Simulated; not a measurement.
An input (PBEsol (plane waves to 420 eV, PAW, no SOC)):

Input:
```yaml
crystal:
  lattice:
    - [-1.7145131059, 1.7145131059, 5.7905549901]
    - [1.7145131059, -1.7145131059, 5.7905549901]
    - [1.7145131059, 1.7145131059, -5.7905549901]
  atoms:
    - { symbol: Ta, position: [0.998988758, 0.998988758, 0] }
    - { symbol: Ta, position: [0.748988758, 0.248988758, 0.5] }
    - { symbol: As, position: [0.417011242, 0.417011242, 0] }
    - { symbol: As, position: [0.167011242, 0.667011242, 0.5] }
basis: { ecutwfc: 420, ecutrho_ratio: 4, xc_grid: 2, fft_grid_basis: typed }
kpoints: { mp_grid: { grid: [24, 24, 24] } }
hamiltonian:
  xc: pbesol
  dispersion: none
  pseudopotentials: { kind: paw }
scf: { occupations: { method: fermi_dirac, width: 0.1 } }
relax: { f_tol: 0.005, max_steps: 50, cell: { stress_tol: 0.01, sigma_target: [0, 0, 5, 0, 0, 0] } }
output: { forces: true, stress: true }
checkpoint: { write: state.ck, write_every: 1000 }
```

**Question.** Which symmetry and how many k-points will the program report, and about how many plane waves at Γ?

**Answer.** Space group I41md (ITA 109) with 8 operations, k-points 1063 of 13824, and 1363 plane waves at Γ.

Load acts through the strain it causes; cell and atoms are relaxed under it. sigma_target is in GPa, compression positive, in the order xx, yy, zz, yz, xz, xy. Beyond what the load breaks, stability against distortions was not tested. All final runs are without spin polarisation. The cell in the input is that of unloaded TaAs (space group I4_1md, No. 109); the relaxation then brings it to a uniaxial stress of 5 GPa, compression along z.
